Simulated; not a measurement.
The parent structure is a 16-atom supercell of Mg in the hcp (Mg type) structure (space group P6_3/mmc, No. 194; a = 3.186 Å, c = 5.223 Å) at its relaxed geometry.

The values are results of Kohn–Sham DFT with the PBE functional, run with PAW and 420 eV plane waves, no spin-orbit coupling, earlier PAW set, not measurements.

Before the change:

The pressure is 0.0 GPa and the mean distance from the defect site to its nearest host atoms is 3.19 Å.

It is then changed as follows: one Mg atom is replaced by Sc, atoms relaxed at fixed cell, starting from a slightly rattled geometry.

Tabulated Pauling electronegativity and covalent radius: Mg 1.31, 1.41 Å; Sc 1.36, 1.70 Å.

**Question.** What does the calculation give for the pressure, largest displacement of a host atom from its site in the perfect cell and mean distance from the defect site to its nearest host atoms after the change?

**Answer.** The pressure goes from zero to 0.2 GPa; the largest displacement of a host atom from its site in the perfect cell is 0.03 Å; the mean distance from the defect site to its nearest host atoms stays essentially unchanged (3.19 Å against 3.18 Å).

The cell is small, so the values are those of an ordered compound at a high defect concentration; dilute-limit values will differ. All final runs are without spin polarisation. The defect cell is not spin-polarised.
